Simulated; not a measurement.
# How the lattice parameter a of SiC (model structure, started from the rocksalt type, Fm-3m, No. 225, 2 atoms in the cell) moves with the method

No measured value is used here.

```json
[
 {"level (code)": "LDA", "value (Å)": "4.006"},
 {"level (code)": "PBE", "value (Å)": "4.057"},
 {"level (code)": "PBEsol", "value (Å)": "…"},
 {"level (code)": "PBE-D3(BJ)", "value (Å)": "4.017"},
 {"level (code)": "r²SCAN", "value (Å)": "…"},
 {"level (code)": "r²SCAN+rVV10", "value (Å)": "4.024"}
]
```

### Question
What belongs in the gaps?

### Answer

- PBEsol, value (Å): 4.034
- r²SCAN, value (Å): 4.027

Cutoffs differ between the levels. The program's density-functional and Hartree–Fock values are scalar-relativistic unless marked +SOC, with PAW data made under PBE.

A model structure was made by putting elements into a prototype or built by hand; it is no filed structure, need not be a known phase, and can be a saddle point held by its symmetry.
